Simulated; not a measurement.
**Worked example: self-consistent single point of K2LiFeBr6 (Fm-3m, 10 atoms in the cell) in the unnamed code**

Method of the run: PBE (plane waves, PAW; the unnamed code).

Input:

Unnamed-code input:
```yaml
# K2LiFeBr6
crystal:
  lattice:
    - [0.00000000, 5.04485100, 5.04485100]
    - [5.04485100, 0.00000000, 5.04485100]
    - [5.04485100, 5.04485100, 0.00000000]
  atoms:
    - { symbol: K, position_ang: [2.52242550, 2.52242550, 2.52242550] }
    - { symbol: K, position_ang: [7.56727650, 7.56727650, 7.56727650] }
    - { symbol: Li, position_ang: [5.04485100, 5.04485100, 5.04485100] }
    - { symbol: Fe, position_ang: [0.00000000, 0.00000000, 0.00000000], spin: 4.0 }
    - { symbol: Br, position_ang: [2.53150623, 5.04485100, 5.04485100] }
    - { symbol: Br, position_ang: [7.55819577, 5.04485100, 5.04485100] }
    - { symbol: Br, position_ang: [5.04485100, 2.53150623, 5.04485100] }
    - { symbol: Br, position_ang: [5.04485100, 7.55819577, 5.04485100] }
    - { symbol: Br, position_ang: [5.04485100, 5.04485100, 2.53150623] }
    - { symbol: Br, position_ang: [5.04485100, 5.04485100, 7.55819577] }
basis:
  ecutwfc: 30.9 Ry
kpoints:
  mp_grid: { grid: [3, 3, 3] }
hamiltonian:
  xc: pbe
  pseudopotentials: { kind: paw }
magnetization:
  spin_polarized: true
scf:
  occupations: { method: gaussian, width: 0.0147 Ry }
output:
  forces: true
  eigenvalues: true
  stress: true
```

Output, abridged:

```
WARN dft: RAYON_NUM_THREADS=1 ignored (pool sized by the plan → 1); use --threads N
Pseudopotentials: kind: paw
Pseudopotential: K, paw, valence charge 9
Pseudopotential: Li, paw, valence charge 3
Pseudopotential: Fe, paw, valence charge 16
Pseudopotential: Br, paw, valence charge 7
Crystal: 10 atoms, lattice volume = 256.788 Å³
Basis set: ecut = 420.4159175005146 eV, 5029 PW (Γ), exchange–correlation on 96×96×96 points (8 copies of the dense FFT grid, shifted against one another)
Bands: 52, of which v1, the nominal top of the filled ones, is band 40 counted from 1 (39 counted from 0)
Symmetry: 48 space group operations
Space group: Fm-3m (ITA 225), of the structure as read, at distance tolerance 6.4e-5 Å
Magnetic group: BNS 225.116 (UNI 1618), of the structure as read, at distance tolerance 6.4e-5 Å
k-points: 4 of 27
Initial density: superposition of atomic densities (chi_scale 0.1, normalization cell, long waves kept (reshape's long-wave potential 0.01 eV rms))
Starting moments: Σ|m| = 4 μB on 1 of 10 sites
Initial wavefunctions: pseudopotential atomic-orbital guess
Eigensolver: davidson
Functional: x = pbe(κ = 0.804, μ = 0.2195149727645171), c = pbe(β = 0.06672455060314922)
SCF iter   1: F=—  HF=-24473.077332 eV  |F-HF|=—  |Δ(HF+E_count)|=         —  Δρ=6.30e-2 (↑2.47e-2 ↓6.30e-2)  dr2=2.13e1  dr2_m=1.22e0  M=2.837 μB ∫|m|=2.907 μB  β_m=0.30  ethr=3.10e-3  ⟨swp⟩=12.5  Hψ=2168  notcnv=0
Mixer restart at iter 1: flushing history
all-band conjugate gradients solve this SCF's bands
preconditioner: auto → Kerker (q_TF=auto, 2.242 Å⁻¹)
spin=Collinear: Kerker preconditioning applied to the charge; magnetization (m = ρ↑ − ρ↓) channel mixes plain (no charge-response kernel on spin).
SCF iter   2: F=—  HF=-24472.236341 eV  |F-HF|=—  |Δ(HF+E_count)|=   8.41e-1  Δρ=1.38e-2 (↑1.15e-2 ↓1.38e-2)  dr2=2.62e0  dr2_m=3.26e-2  M=4.125 μB ∫|m|=4.149 μB  β_m=0.31  ethr=3.10e-3  ⟨swp⟩=3.2  Hψ=920  notcnv=0  defer=41
SCF iter   3: F=—  HF=-24471.649898 eV  |F-HF|=—  |Δ(HF+E_count)|=   5.86e-1  Δρ=1.08e-2 (↑8.51e-3 ↓1.08e-2)  dr2=1.48e0  dr2_m=5.35e-2  M=4.299 μB ∫|m|=4.325 μB  β_m=0.66  ethr=3.10e-3  ⟨swp⟩=2.4  Hψ=520  notcnv=0  defer=40
SCF iter   4: F=—  HF=-24471.068159 eV  |F-HF|=—  |Δ(HF+E_count)|=   5.82e-1  Δρ=1.29e-2 (↑3.19e-3 ↓1.29e-2)  dr2=6.79e-1  dr2_m=9.30e-2  M=4.829 μB ∫|m|=4.864 μB  β_m=0.83  ethr=1.87e-3  ⟨swp⟩=3.0  Hψ=798  notcnv=0  defer=42
SCF iter   5: F=—  HF=-24470.986302 eV  |F-HF|=—  |Δ(HF+E_count)|=   8.19e-2  Δρ=1.42e-3 (↑1.42e-3 ↓1.36e-3)  dr2=4.35e-2  dr2_m=1.64e-3  M=4.794 μB ∫|m|=4.834 μB  β_m=0.91  ethr=8.60e-4  ⟨swp⟩=2.4  Hψ=581  notcnv=0  defer=42
SCF iter   6: F=—  HF=-24470.976296 eV  |F-HF|=—  |Δ(HF+E_count)|=         —  Δρ=4.57e-3 (↑6.40e-4 ↓4.57e-3)  dr2=5.65e-2  dr2_m=1.38e-2  M=4.762 μB ∫|m|=4.807 μB  β_m=0.91  ethr=5.50e-5  ⟨swp⟩=2.5  Hψ=675  notcnv=0  defer=39
Mixer restart at iter 6: flushing history
SCF iter   7: F=—  HF=-24470.986775 eV  |F-HF|=—  |Δ(HF+E_count)|=   1.05e-2  Δρ=2.85e-3 (↑2.85e-3 ↓2.81e-3)  dr2=4.90e-2  dr2_m=4.59e-4  M=4.796 μB ∫|m|=4.842 μB  β_m=0.73  ethr=5.50e-5  ⟨swp⟩=2.1  Hψ=765  notcnv=0  defer=38
SCF iter   8: F=—  HF=-24470.978419 eV  |F-HF|=—  |Δ(HF+E_count)|=   8.36e-3  Δρ=1.42e-3 (↑3.32e-4 ↓1.42e-3)  dr2=8.74e-3  dr2_m=8.09e-4  M=4.762 μB ∫|m|=4.807 μB  β_m=0.70  ethr=5.50e-5  ⟨swp⟩=2.0  Hψ=800  notcnv=0  defer=38
SCF iter   9: F=—  HF=-24470.977375 eV  |F-HF|=—  |Δ(HF+E_count)|=   1.04e-3  Δρ=1.56e-4 (↑9.86e-5 ↓1.56e-4)  dr2=3.35e-4  dr2_m=1.48e-5  M=4.775 μB ∫|m|=4.820 μB  β_m=0.85  ethr=1.11e-5  ⟨swp⟩=1.8  Hψ=518  notcnv=0  defer=38
SCF iter  10: F=—  HF=-24470.977426 eV  |F-HF|=—  |Δ(HF+E_count)|=   5.10e-5  Δρ=9.85e-5 (↑5.49e-5 ↓9.85e-5)  dr2=1.52e-4  dr2_m=4.42e-6  M=4.778 μB ∫|m|=4.823 μB  β_m=0.93  ethr=4.24e-7  ⟨swp⟩=2.0  Hψ=550  notcnv=0  defer=38
SCF iter  11: F=—  HF=-24470.977398 eV  |F-HF|=—  |Δ(HF+E_count)|=   2.86e-5  Δρ=7.47e-5 (↑1.90e-5 ↓7.47e-5)  dr2=2.69e-5  dr2_m=3.49e-6  M=4.778 μB ∫|m|=4.823 μB  β_m=0.96  ethr=1.93e-7  ⟨swp⟩=3.0  Hψ=681  notcnv=0  defer=38
SCF iter  12: F=—  HF=-24470.977382 eV  |F-HF|=—  |Δ(HF+E_count)|=   1.52e-5  Δρ=2.33e-5 (↑6.17e-6 ↓2.33e-5)  dr2=1.95e-6  dr2_m=4.18e-7  M=4.779 μB ∫|m|=4.824 μB  β_m=0.98  ethr=3.41e-8  ⟨swp⟩=2.2  Hψ=639  notcnv=0  defer=38
SCF iter  13: F=—  HF=-24470.977382 eV  |F-HF|=—  |Δ(HF+E_count)|=   6.56e-8  Δρ=1.02e-5 (↑1.62e-6 ↓1.02e-5)  dr2=3.80e-7  dr2_m=6.06e-8  M=4.779 μB ∫|m|=4.824 μB  β_m=0.99  ethr=2.47e-9  ⟨swp⟩=1.5  Hψ=492  notcnv=0  defer=38
SCF iter  14: F=—  HF=-24470.977382 eV  |F-HF|=—  |Δ(HF+E_count)|=   1.71e-8  Δρ=2.15e-6 (↑8.40e-7 ↓2.15e-6)  dr2=1.13e-8  dr2_m=4.76e-9  M=4.779 μB ∫|m|=4.824 μB  β_m=1.00  ethr=4.81e-10  ⟨swp⟩=2.1  Hψ=577  notcnv=0  defer=38
SCF iter  15: F=-24470.977382 eV  HF=-24470.977382 eV  |F-HF|=2.00e-8  |Δ(HF+E_count)|=   2.41e-9  Δρ=2.63e-6 (↑3.03e-7 ↓2.63e-6)  dr2=2.26e-8  dr2_m=4.64e-9  M=4.779 μB ∫|m|=4.824 μB  ethr=1.43e-11  ⟨swp⟩=14.2  Hψ=1992  notcnv=0
SCF 1 converged in 15 iterations: F = -24470.977382 eV  dr2 = 2.26e-8
SCF converged after 15 iterations
Magnetization: 4.7789 μB (41.8895 up, 37.1105 down)
Absolute magnetization: 4.8201 μB (∫|ρ↑−ρ↓|, with the PAW one-centre terms)
Spin contamination: 0.0286 ħ² per cell (⟨S²⟩ above its minimum at these occupations)
Per-site moments (μB) at R_I (Å): [(0.0026549071052896335, 1.4714947128902998), (0.0026549071052898265, 1.4714947128902995), (0.03404540289185184, 1.036754717625), (3.6878370345579223, 1.044246319875), (0.10804907464732187, 1.036754717625), [...]
Free energy (F): -24470.977382 eV
Harris-Foulkes:  -24470.977382 eV  (|F-HF|=2.00e-8)
Internal energy: -24470.923930 eV  (E = F + TS)
E sigma→0 (E₀):  -24470.950656 eV
Entropy (-TS):   -0.053453 eV (-5.345 meV/atom)
Fermi energy:    4.321790 eV
--- Per-component energies (eV) ---
  E_band       = -785.003052
  E_kinetic    = 1676.391468
  E_local      = -6365.466628  (includes V_loc(G=0)·N_el)
  E_nonlocal   = 642.367912
  E_hartree    = 2410.505475
  E_xc         = -1986.457976
  E_vxc        = -1117.340198  (∫ρ·V_xc dr)
  E_paw        = -16433.565650  (= ΣΔE_a)
  E_vpaw       = -441.955445  (= ΣTr[D̂ρ^β])
  E_aug_tail   = 0.000866  (compensation charges beyond the density's cutoff)
  E_ewald      = -4414.699396
  E_smearing   = -0.053453  (= −TS)
  E_closure    = 0.000000  (closes the sum)
  Σ components = -24470.977382   (vs F -24470.977382, Δ=0.00e0)
--- Forces (eV/Å), atoms counted from 1 ---
  atom   1  K     -0.00000000    -0.00000000    -0.00000000
  atom   2  K      0.00000000    -0.00000000    -0.00000000
  atom   3  Li     0.00000000    -0.00000000     0.00000000
  atom   4  Fe     0.00000000    -0.00000000     0.00000000
  atom   5  Br    -0.43100458    -0.00000000    -0.00000000
  atom   6  Br     0.43100458    -0.00000000     0.00000000
  atom   7  Br     0.00000000    -0.43100458     0.00000000
  atom   8  Br    -0.00000000     0.43100458    -0.00000000
  atom   9  Br     0.00000000     0.00000000    -0.43100458
  atom  10  Br     0.00000000    -0.00000000     0.43100458
  max |Σ_I F_I| component: 2.93e-16 eV/Å
--- Stress (GPa, compression-positive) ---
        3.643898      -0.000000       0.000000
       -0.000000       3.643898       0.000000
        0.000000       0.000000       3.643898
  P = ⅓ Tr σ = 3.6439 GPa (36.439 kbar)
  The stress holds the Pulay correction. Without it, at fixed plane waves, as pw.x and ABINIT print it: P = 3.6296 GPa
--- Band table (eV; the first three rows and the last of 8) ---
  k-point 0 ↑: bands = ["-86.0761", "-52.0824", "-52.0824", "-52.0824", "-40.7655", "-24.7258", "-24.7239", "-10.4102", "-9.6909", "-9.6909", "-9.6909", "-9.3970", "-9.3970", "-8.2361", "-8.2361", "-8.2361", "-8.2161", "-8.2161", "-8.2161", [...]
  k-point 1 ↑: bands = ["-86.0761", "-52.0824", "-52.0824", "-52.0824", "-40.7655", "-24.7253", "-24.7244", "-10.2730", "-9.9092", "-9.6323", "-9.6323", "-9.4828", "-9.4828", "-8.2179", "-8.2179", "-8.2062", "-8.2062", "-8.1891", "-8.1871", [...]
  k-point 2 ↑: bands = ["-86.0761", "-52.0824", "-52.0824", "-52.0824", "-40.7655", "-24.7253", "-24.7244", "-10.2451", "-9.7397", "-9.7317", "-9.7317", "-9.6192", "-9.3883", "-8.2137", "-8.2122", "-8.2122", "-8.1913", "-8.1913", "-8.1631", [...]
  k-point 3 ↓: bands = ["-81.7784", "-47.8818", "-47.8818", "-47.8818", "-40.7422", "-24.7235", "-24.7235", "-9.9751", "-9.8757", "-9.6026", "-9.5377", "-9.3902", "-9.3284", "-8.2158", "-8.2074", "-8.1905", "-8.1786", "-8.1725", "-8.1599", [...]
```

The run converged in 15 iterations. The Gaussian smearing (0.2 eV) is as wide as the small gap on this mesh (about 0.18 eV), so some levels above the gap are partly filled. That is why the total moment is 4.78 μB and not the 5 μB of high-spin Fe³⁺.

The starting cell was generated: these elements placed on a structure prototype, without a prior relaxation; it need not be a known phase or ordering of this composition. Its lattice was rescaled by a random factor within 2.5 % of one. With one magnetic atom in the cell only a parallel order is possible. With a pressure of about 4 GPa the cell is away from its equilibrium volume at this level. The unnamed code's pressure includes its estimate of the finite-basis (Pulay) stress.
